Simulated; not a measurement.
SnSe: uniaxial strain ε_yy = +1.18 %

Consider SnSe in the rock salt structure (space group Fm-3m, No. 225; a = 6.0192 Å). Axes: x, y, z lie along the cube axes.

It is then changed as follows: the cell is stretched by 1.18 % along y with no lateral relaxation; the atoms relax in the strained cell.

Computed with plane-wave PAW DFT at the r2SCAN level (unnamed code 500 eV), spin-orbit coupling left out, earlier PAW set. Γ-centred 10×10×10 mesh, Fermi–Dirac width 0.05 eV.

The volume per atom rises by 0.32 Å³ (27.26 Å³ → 27.58 Å³) and the shortest interatomic distance remains 3.010 Å. The energy goes up by 1.5 meV/atom and the pressure (mean of the normal stresses, compression positive) goes from zero to -0.59 GPa. No band gap is given, since the Fermi level lies in a band in both cells. The stress (xx, yy, zz, yz, xz, xy; compression positive) amounts to (-0.14, -1.48, -0.14, 0.00, 0.00, 0.00) GPa.

Final structure:

```xyz
2
Lattice="0.0000 3.0451 3.0096 3.0096 0.0000 3.0096 3.0096 3.0451 0.0000" Properties=species:S:1:pos:R:3 pbc="T T T"
Sn     0.0000     0.0000     0.0000
Se     3.0096     3.0451     3.0096
```

Stability against distortions was not tested. Spin-orbit coupling, left out here, matters for the bands near the Fermi level in rock salt SnSe.
